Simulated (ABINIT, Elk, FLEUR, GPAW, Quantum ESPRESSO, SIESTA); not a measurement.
# One structure in several programs: NiAl (P1, 2 atoms in the cell)

Self-consistent single point, at a second geometry (atoms moved at random). First geometry:

```yaml
crystal:
  lattice:
    - [2.89000, 0.00000, 0.00000]
    - [0.00000, 2.89000, 0.00000]
    - [0.00000, 0.00000, 2.89000]
  atoms:
    - { symbol: Al, position: [0.50000, 0.50000, 0.50000] }
    - { symbol: Ni, position: [0.00000, 0.00000, 0.00000] }
```

Second geometry:
```xyz
2
Lattice="2.8900 0.0000 0.0000 0.0000 2.8900 0.0000 0.0000 0.0000 2.8900" Properties=species:S:1:pos:R:3 pbc="T T T"
Al     1.4492     1.4549     1.4916
Ni    -0.0042    -0.0099    -0.0466
```

Shared settings, as Quantum ESPRESSO writes them: occupations = smearing; smearing = fd; degauss = 0.0073499 Ry; K_POINTS = automatic 9 9 9 0 0 0. Potentials and cutoffs stand in the table.

```
code                                                                                                                                model  ΔF from the first geometry (meV/atom)  pressure (GPa)  largest force (eV/Å)           cutoff
----------------  -----------------------------------------------------------------------------------------------------------------------  -------------------------------------  --------------  --------------------  ---------------
Quantum ESPRESSO                                                                        PBE, SSSP 1.1.2 efficiency (PBE) pseudopotentials                                   13.3            1.29                 0.556            50 Ry
Elk                                        PBE, all-electron FP-LAPW, Elk's shipped species files, APW+lo basis with extra local orbitals                                   13.3               –                     –       rgkmax 7.5
FLEUR                                                                        PBE, all-electron FLAPW (FLEUR), scalar-relativistic valence                                   13.4               –                 0.573  Kmax 4.6 1/bohr
SIESTA            GGA PBE, numerical atomic orbitals TZP, PseudoDojo PBE standard norm-conserving potentials (rewritten from UPF to PSML)                                   13.7           -0.74                 0.573      grid 350 Ry
GPAW                                                                                         PBE, GPAW PAW datasets PBE (gpaw-data 1.0.1)                                   13.6            1.96                 0.568           800 eV
ABINIT                                                                                                        PBE, PAW (JTH v2.0 PBE PAW)                                   13.2           -4.84                 0.556            60 Ry
```

A dash marks a value that a program does not give, or that is left out as unsure.

On Quantum ESPRESSO's run: spin polarisation is off.

The spread over the programs that give each value: ΔF from the first geometry within 0.5 meV/atom; pressure within 6.80 GPa; largest force within 0.017 eV/Å.

SIESTA uses small atom-centred bases, whose incompleteness enters pressures, forces and empty levels differently from a plane-wave cutoff. Elk and FLEUR treat all electrons, but the usual bases taken here (sphere radii, linearisation, local orbitals, empty states) were not tested for convergence, so the values are no reference for the others. In the pressure, SIESTA (by 2.03) and ABINIT (by 6.13) lie more than 1 GPa from the median of the plane-wave programs. With the same cell and functional, ABINIT's gap is most likely numerical: stress converges more slowly with the cutoff than energy differences and forces do, and no higher cutoff is compared here. Its negative pressure is thus no sign that PBE puts this cell under tension.

The starting cell has typed, rounded lattice constants, without a prior relaxation at this level. For this run, on top of that: atoms moved at random.

Left out of this page: CP2K (unsound by tests on forces, stress, charge or solver warnings).
